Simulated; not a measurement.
## WSe2: one layer a cell, next layer not shifted, start P-6m2

Take WSe$_{2}$ in the 2H-MoS2 type structure (space group P6_3/mmc, No. 194; a = 3.279 Å, c = 12.786 Å; layered, stacked along the Cartesian z axis) as the base.

Now apply this change: the layers are restacked (one layer a cell, next layer not shifted, start P-6m2; a/√3 is a third of the long diagonal of a hexagonal layer's cell, and shifts in brackets are in units of the in-plane vectors) and relaxed.

The values are results of PBE-D3(BJ)/PAW, no spin-orbit coupling, earlier PAW set, not measurements. Settings: 12×12×5 k-points, 0.05 eV Fermi–Dirac smearing, for the changed cell.

The volume per atom increases by 1.90 Å³ to 21.74 Å³ and the density falls by 0.83 g/cm³ to 8.70 g/cm³. The shortest interatomic distance hardly moves (2.534 Å against 2.535 Å) and the energy rises by 38 meV/atom. The band gap goes up by 0.37 eV, from 0.87 eV to 1.24 eV and the gap character (in this cell's own zone, which can be folded) amounts to indirect, A → K–Γ (47 % along).

Spin-orbit coupling, missing from the scalar runs, can matter with W. No phonon test of stability was made. k-point labels follow each cell's own Brillouin zone.
